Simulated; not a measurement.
Electron-phonon data for Nb2InC (P6_3/mmc)

Given:

```
InNb2C
1.0
    3.16128     0.00000     0.00000
   -1.58064     2.73775     0.00000
    0.00000     0.00000    14.31293
Nb In C
4 2 2
Direct
  0.66667   0.33333   0.91747
  0.33333   0.66667   0.08253
  0.33333   0.66667   0.41747
  0.66667   0.33333   0.58253
  0.66667   0.33333   0.25000
  0.33333   0.66667   0.75000
  0.00000   0.00000   0.00000
  0.00000   0.00000   0.50000
```

Computed with PBEsol, DFPT electron-phonon coupling, linearised Boltzmann equation (plane waves, PAW, scalar-relativistic). How the cell was made: relaxed with this functional, without spin-orbit coupling.

```
Quantity                                                                                                        Value
----------------------------------------------------------------------------------  ---------------------------------
resistivity at 300 K                                                                 17.2 (x), 17.2 (y), 32 (z) μΩ·cm
resistivity at 77 K                                                                 1.66 (x), 1.66 (y), 3.1 (z) μΩ·cm
electron mean free path at 300 K (weighted by the current that each state carries)       7.9 (x), 7.9 (y), 6.8 (z) nm
electron-phonon coupling λ                                                                                       0.32
transport coupling λ_tr                                                                  0.35 (x), 0.35 (y), 0.33 (z)
logarithmic mean phonon energy                                                                                 24 meV
density of states at the Fermi level                                                       1.71 states/(eV·spin·cell)
Drude plasma energy                                                                      4.6 (x), 4.6 (y), 3.3 (z) eV
Tc for μ* = 0.10 (anisotropic Eliashberg)                                                                   below 1 K
Tc for μ* = 0.13 (anisotropic Eliashberg)                                                                   below 1 K
```

A metal at this level (no band gap). Only scattering by harmonic phonons is included (no impurities, grain boundaries, electron-electron scattering or thermal expansion). Spin-orbit coupling is left out. Halving the electron mesh (32x32x8) moves the resistivity by up to 1 % at 300 K, the mean free path by up to 5 %, the coupling by up to 2 %. Smearing 0.20 eV; phonons on a 5x5x1 q mesh, which this run doesn't test and which matters most at low temperature. Tc comes from the anisotropic Migdal-Eliashberg equations with μ*, a chosen number, referred to 35 meV.

Computed structure with no diffraction record at hand here (it may be known, metastable or hypothetical): Nb2InC (P6_3/mmc).
